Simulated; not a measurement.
```yaml
crystal:
  lattice:
    - [10.68052, 0.00000, -1.51854]
    - [0.00000, 5.37859, 0.00000]
    - [0.01222, 0.00000, 5.50435]
  atoms:
    - { symbol: Hf, position: [0.13967, 0.45473, 0.71373] }
    - { symbol: Hf, position: [0.63967, 0.45473, 0.71373] }
    - { symbol: Ce, position: [0.36695, 0.52053, 0.30041] }
    - { symbol: Ce, position: [0.86695, 0.52053, 0.30041] }
    - { symbol: Hf, position: [0.36033, 0.95473, 0.78627] }
    - { symbol: Hf, position: [0.86033, 0.95473, 0.78627] }
    - { symbol: Ce, position: [0.13305, 0.02053, 0.19959] }
    - { symbol: Ce, position: [0.63305, 0.02053, 0.19959] }
    - { symbol: O, position: [0.02335, 0.18520, 0.83265] }
    - { symbol: O, position: [0.52335, 0.18520, 0.83265] }
    - { symbol: O, position: [0.44723, 0.86213, 0.14746] }
    - { symbol: O, position: [0.94723, 0.86213, 0.14746] }
    - { symbol: O, position: [0.47665, 0.68520, 0.66735] }
    - { symbol: O, position: [0.97665, 0.68520, 0.66735] }
    - { symbol: O, position: [0.05277, 0.36213, 0.35254] }
    - { symbol: O, position: [0.55277, 0.36213, 0.35254] }
    - { symbol: O, position: [0.22383, 0.73146, 0.96400] }
    - { symbol: O, position: [0.72383, 0.73146, 0.96400] }
    - { symbol: O, position: [0.26579, 0.24595, 0.00006] }
    - { symbol: O, position: [0.76579, 0.24595, 0.00006] }
    - { symbol: O, position: [0.27617, 0.23146, 0.53600] }
    - { symbol: O, position: [0.77617, 0.23146, 0.53600] }
    - { symbol: O, position: [0.23421, 0.74595, 0.49994] }
    - { symbol: O, position: [0.73421, 0.74595, 0.49994] }
```

These are PBE (plane waves to 420 eV, PAW) values and carry that method's errors. Scalar-relativistic, without spin–orbit coupling; the runs are not spin-polarised; PBE gaps are too small against experiment; cerium has no Hubbard term. Its k-point mesh 2×4×4, Fermi–Dirac width 0.01 eV.

Give the composition and order of this alloy cell, and its volume, bond lengths and gap.

A 24-atom cell of (Hf,Ce)O2 started in the monoclinic (baddeleyite) structure, site fractions Hf 0.500, Ce 0.500, short-range order -0.43 among the nearest mixed sites of the first mixed sublattice (0 is random, a negative value favours unlike neighbours), space group P2_1 at the end.
```
Item                                                                                            Result
--------------------------------------------------------  --------------------------------------------
volume per atom                                                                               13.18 Å³
Hf–O bonds (within 1.22 times the sum of covalent radii)  2.178 Å on average, from 2.081 to 2.283 (28)
Ce–O bonds (within 1.22 times the sum of covalent radii)  2.321 Å on average, from 2.160 to 2.511 (28)
PBE gap over the mesh and listed points off it                                                 1.77 eV
```
